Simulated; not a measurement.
**ZnGeP2, carrier doping**

Base system: ZnGeP2 in the chalcopyrite structure (space group I-42d, No. 122).

```xyz
8
Lattice="-2.7121 2.7121 5.3547 2.7121 -2.7121 5.3547 2.7121 2.7121 -5.3547" Properties=species:S:1:pos:R:3 pbc="T T T"
Zn     0.0000     2.7121     2.6774
Zn     0.0000     0.0000     0.0000
Ge     2.7121     0.0000     2.6774
Ge     0.0000     0.0000     5.3547
P      1.3560     1.3651    -1.3387
P      1.3560     1.3470     4.0160
P      4.0591     1.3560     1.3387
P     -1.3470     1.3560     6.6934
```

Carriers are added at fixed cell with a uniform background; the Fermi–Dirac width is that of 300 K.

All numbers come from Kohn–Sham DFT with the PBEsol functional, run with PAW and 420 eV plane waves, no SOC.

Notes on the quantities. Fermi level from band edge: Fermi level relative to the doped band's edge (positive inside the band; to 0.05 eV).

| case | Fermi level from band edge | largest internal atomic displacement | gap between the host's bands | gap character |
|---|---|---|---|---|
| undoped | – | – | 1.07 eV | indirect, Γ → M–S (33 % along) |
| electrons 3.0×10^21 cm⁻³ | +0.40 eV | 0.014 Å | 1.00 eV | indirect, Γ → M–S (33 % along) |
| electrons 7.0×10^21 cm⁻³ | +0.60 eV | 0.034 Å | 0.91 eV | indirect, Γ → M–S (33 % along) |
| electrons 1.0×10^22 cm⁻³ | +0.70 eV | 0.050 Å | 0.84 eV | indirect, Γ → M–S (33 % along) |
| holes 3.0×10^21 cm⁻³ | +0.50 eV | – | 1.12 eV | indirect, Γ → M–S (33 % along) |
| holes 7.0×10^21 cm⁻³ | +0.75 eV | 0.016 Å | 1.19 eV | indirect, Γ → M–S (33 % along) |
| holes 1.0×10^22 cm⁻³ | +0.90 eV | 0.017 Å | 1.24 eV | indirect, Γ → X |

Carriers are added with a uniform compensating background; total energy and stress of such cells depend on the potential's zero and are not compared; many-body gap narrowing is missing at this level. No phonon test of stability was made.
